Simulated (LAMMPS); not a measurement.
LAMMPS 22 Jul 2025, classical MD, SNAP (Cu_Zuo_JPCA2020.snapcoeff): Cu, 6912 atoms.

task: MD, nve
potential: SNAP, Cu_Zuo_JPCA2020.snapcoeff Cu_Zuo_JPCA2020.snapparam
copies of the repeat unit: 12×12×12
shape (slab and sphere leave vacuum in the box): bulk
temperature: 800 K
neighbor skin: 2 Å
neigh_modify: every 1 delay 0 check yes
thermo: 10
newton: on (default)
atom_modify sort (bins of 2 Å where set): 1000 (default)
comm_style: brick (default)
box: 43.4 × 43.4 × 43.4 Å
start: generated fcc lattice, warmed in an untimed run
compared values: energy and forces of the first step, drift over the run

It runs on a single node (Arm Neoverse V2, 96 cores on 1 socket, no SMT, 1 L3 cache group).

Wall times, medians of two to five repeats, each run alone on the node (launch to exit). Unless noted, each process is bound to its own block of adjacent cores. Build: PyPI wheel: MPICH, OPENMP and OPT packages. Other compilers and libraries give other times. Scratch files lie in a memory file system. A preparatory run goes ahead and isn't timed.

All on 48 ranks. The settings tried, from loose to tight:
- steps = 16, timestep = 5 fs
- steps = 26, timestep = 3 fs
- steps = 40, timestep = 2 fs
- steps = 53, timestep = 1.5 fs
- steps = 80, timestep = 1 fs
- steps = 160, timestep = 0.5 fs
- steps = 320, timestep = 0.25 fs

The tightest serves as the yardstick; it is not itself proven converged.

Q: How far can this setting be loosened while the result keeps within 1.0 meV/atom in energy, 10 meV/Å in forces on 48 atoms, 0.20 meV an atom in drift of the total energy of the tightest run, and how much time does that save?

A: steps = 16, timestep = 5 fs, the loosest tried: 0.58 s against 7.2 s. This holds for a run of 0.08 ps only.

| setting | wall time | difference in energy | difference in forces on 48 atoms | difference in drift of the total energy |
|---|---|---|---|---|
| steps = 16, timestep = 5 fs | 0.58 s | equal as printed | equal as printed | 0.0018 meV an atom |
| steps = 26, timestep = 3 fs | 0.80 s | equal as printed | equal as printed | under 0.001 meV an atom |
| steps = 40, timestep = 2 fs | 1.1 s | equal as printed | equal as printed | under 0.001 meV an atom |
| steps = 53, timestep = 1.5 fs | 1.4 s | equal as printed | equal as printed | under 0.001 meV an atom |
| steps = 80, timestep = 1 fs | 2.0 s | equal as printed | equal as printed | under 0.001 meV an atom |
| steps = 160, timestep = 0.5 fs | 3.7 s | equal as printed | equal as printed | under 0.001 meV an atom |
| steps = 320, timestep = 0.25 fs | 7.2 s | — | — | — |

All runs cover about the same simulated time, 0.08 ps, from the same start; the drift is the change of the total energy over it. Energy and forces are those of the first step, which the timestep can't change, so only the drift tests it. So short a run doesn't show whether a timestep stays stable over a long one.
